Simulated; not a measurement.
## How well does each level of theory give the magnetic moment of B20 (FeSi-type) MnSi?

Reference value: 0.4 μB (measured, temperature not stated, ordered moment per Mn, long-wavelength helimagnet; as tabulated in Jeong and Pickett (2004), arXiv:cond-mat/0403442).

Task: What do LDA, PBE, rVV10, r²SCAN, HSE06 give, and how far is each from the reference?

Result: 
| level (code) | value (μB) | cell (Å³/atom) | difference (μB) |
|---|---|---|---|
| LDA | 0.64 | 10.85 | +0.24 |
| PBE | 0.98 | 11.52 | +0.58 |
| rVV10 | 0.96 | 11.60 | +0.56 |
| r²SCAN | 2.19 | 11.83 | +1.79 |
| HSE06 | 1.16 | 11.17 | +0.76 |

Of the ranked levels LDA (+0.24 μB) comes nearest. Among them r²SCAN (+1.79 μB) misses by most. All 5 levels lie above the reference. A very large miss is first of all the level's own, though another phase or state, or a fault of the measured value, is possible (r²SCAN).

Computed moments are spin moments: for ferromagnetic elements the cell's total per atom, else within a sphere about the site; measured ones can hold an orbital part. Other magnetic orders were not compared. Spin-polarised runs: LDA (parallel moments), PBE (parallel moments), rVV10 (parallel moments), r²SCAN (parallel moments), HSE06 (parallel moments). Each level is taken at its own relaxed cell. Cutoffs and k meshes differ between the levels. The program's density-functional and Hartree–Fock values are scalar-relativistic unless marked +SOC, with PAW data made under PBE.

Differences are worked out from the printed values.

The program is a code for electronic structure.
